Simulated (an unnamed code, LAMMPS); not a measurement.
Σ99 (771) [1-10] symmetric tilt, annealed from start 1, in Si (diamond structure). Cell 38.48 × 15.47 × 26.61 Å, Si768, 768 atoms. Prepared with modified Tersoff potential of Kumagai et al. (Si.tersoff.mod) (LAMMPS): 40 ps at 1250 K, cooling over 40 ps and minimisation with the cell free along the normal, at the potential's lattice parameter; then scaled to the PBE one. 

Basis: localised support functions (accuracy medium) on a full density matrix. k-points: zone centre alone; occupations: Fermi-Dirac, 0.020 eV; spin polarisation not allowed. No spin-orbit coupling.

The relaxation was stopped after a set number of steps, with force components up to 0.151 eV/Å left.

Problem. What energy, gap and bonding does PBE, support functions at accuracy medium on the grid of 420 eV in the unnamed code give?

Solution. 
energy over the perfect crystal(s), per atom: 91 meV/atom
boundary energy (mean of two; the reference samples k-space alike but not identically): 0.94 J/m²
electronic character of the cell: no gap resolved at this smearing
coordination (neighbours within 2.816 Å): 0.4 % 3-fold, 98.2 % 4-fold, 1.4 % 5-fold
Si-Si bonds, mean ± spread: 2.373 ± 0.048 Å
bond angles, mean ± spread: 109.1° ± 8.8°
pressure: 0.43 GPa
